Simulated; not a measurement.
Functionals compared on SiH3 on the 1x1 (111) surface of fcc Au (the real clean face reconstructs), one in a 2x2 cell, started at the site 'top Au', in the program (plane waves, PAW). The structure was relaxed with PBE; the other rows are single points on it, each with its references at the same level. Cutoff 420 eV (500 eV for r2SCAN).

Model: 20-atom slab, 7.2 Å thick at the start under the adsorbate (thin: gaps and levels are the slab's own), 6x6x1 mesh, Fermi-Dirac 0.1 eV, dipole correction, 8 atoms held, the rest relaxed; held to the start's symmetry, so lower structures may exist; spin-polarised, no spin-orbit, no U, no dispersion correction. The starting moment vanished. At the end it is bonded to Au. In PBE it is, or lies within 0.03 eV of, the lowest of the starts that converged. These notes are the PBE run's. r2SCAN: The program's check for a lower electronic state was not made. Adsorption energies are against SiH4(g) − ½ H2(g). A negative adsorption energy means that the adsorbate is more stable on the surface than in its reference.

| functional | adsorption energy (eV) | work function of the top face (eV) | change of the work function (eV) | magnetic moment of the cell (μB) | rough cost of the single point |
|---|---|---|---|---|---|
| PBE | -0.15 | 4.95 | -0.17 | 0.00 | – |
| RPBE | (withheld) | (withheld) | (withheld) | 0.00 | very roughly 5 core-minutes |
| r2SCAN | -0.29 | 4.98 | -0.16 | 0.00 | around 11 core-minutes (rough) |

Q: Fill in the missing entries.

A: 
- RPBE, adsorption energy (eV): 0.05
- RPBE, work function of the top face (eV): 4.87
- RPBE, change of the work function (eV): -0.07

The program is a first-principles code.
